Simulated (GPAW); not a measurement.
Several settings converged on InN (P6_3mc, 4 atoms in the cell)

```
CELL_PARAMETERS angstrom
      1.76115    -3.05040     0.00000
      1.76115     3.05040     0.00000
      0.00000     0.00000     5.67150
ATOMIC_POSITIONS crystal
  In 0.66667 0.33333 0.50000
  In 0.33333 0.66667 0.00000
  N  0.66667 0.33333 0.87900
  N  0.33333 0.66667 0.37900
```

Base method: PBE, GPAW PAW datasets PBE (gpaw-data 1.0.1) (plane waves; GPAW).

Base settings: mode = pw; ecut = 950 eV; xc = PBE; kpts = 4 4 2; mesh shift (steps) = 0 0 0; occupations.name = fermi-dirac; occupations.width = 0.05 eV; nbands = -6; convergence.density = 1e-05 e/electron; convergence.energy = 1e-05 eV/electron.

The count of work is k-points × plane waves × bands × iterations; it is no time. Core times come from one kind of shared machine, to one figure; runs under 30 s give none.

**The force threshold of a relaxation**

On InN (P3m1, 4 atoms in the cell): one atom moved by 0.15 angstrom.

In this ladder: optimizer = BFGS.

The mesh stays at the base's, so the ladder's end is converged at best in this setting alone.

Only quantities that move along the ladder and can be compared are tabulated.

| fmax | free energy less the last step's (meV/atom) | largest force left (eV/Å) | relaxation steps | core time / last (rough) |
|---|---|---|---|---|
| 0.2 eV/Å | 0.46 | 0.1895 | 3 | 0.3 |
| 0.1 eV/Å | 0.06 | 0.0777 | 5 | 0.4 |
| 0.05 eV/Å | 0.01 | 0.0246 | 6 | 0.5 |
| 0.03 eV/Å | 0.01 | 0.0246 | 6 | 0.4 |
| 0.02 eV/Å | 0.00 | 0.0123 | 7 | 0.4 |
| 0.01 eV/Å | 0.00 | 0.0086 | 8 | 0.6 |
| 0.005 eV/Å | 0.00 | 0.0019 | 10 | 0.4 |
| 0.002 eV/Å | 0.00 | 0.0019 | 10 | 0.6 |
| 0.001 eV/Å | 0.00 | 0.0005 | 31 | 1 |

Coarsest fmax that holds the free energy within 0.2 meV/atom of the last step, with all finer ones: 0.1 eV/Å, at about 0.4 of the last step's time; the step before is off by 0.46 meV/atom.

Coarsest fmax that holds the largest force left within 0.005 eV/Å of the last step, with all finer ones: 0.005 eV/Å, at about 0.4 of the last step's time; the step before is off by 0.0081 eV/Å.

**The size of a vacancy's supercell**

On InN (P6_3mc, 4 atoms in the cell), and larger cells.

In this ladder: convergence.bands = default.

Steps: 1 x 1 x 1 supercell, one N atom taken out, nothing relaxed; 2 x 1 x 1 supercell, one N atom taken out, nothing relaxed; and so on, with the mesh thinned in proportion.

Only quantities that move along the ladder and can be compared are tabulated.

| atoms | energy of the cell with the vacancy less the whole one (holds the removed atom on the program's zero: only its change counts) (eV) | count of work / last | core time / last (rough) |
|---|---|---|---|
| 4 | 8.901 | 0.085 | 0.06 |
| 8 | 9.289 | 0.41 | 0.3 |
| 16 | 9.381 | 0.57 | 0.5 |
| 32 | 9.346 | 1.0 | 1 |

Smallest size that holds the energy of the cell with the vacancy less the whole one (holds the removed atom on the program's zero: only its change counts) within 0.1 eV of the last step, with all finer ones: 8, at 0.41 of the last step's count of work and about 0.3 of the last step's time; the step before is off by 0.45 eV.

On the base run: the starting cell has typed, rounded lattice constants, without a prior relaxation at this level. Its lattice was rescaled by up to half a per cent. The run gives no clean gap (levels at the Fermi energy touch, overlap or are partly filled at this smearing), which alone does not show that the compound is a metal. Without a gap this mesh is coarse (it stands for a supercell whose shortest vector is 11 Å).
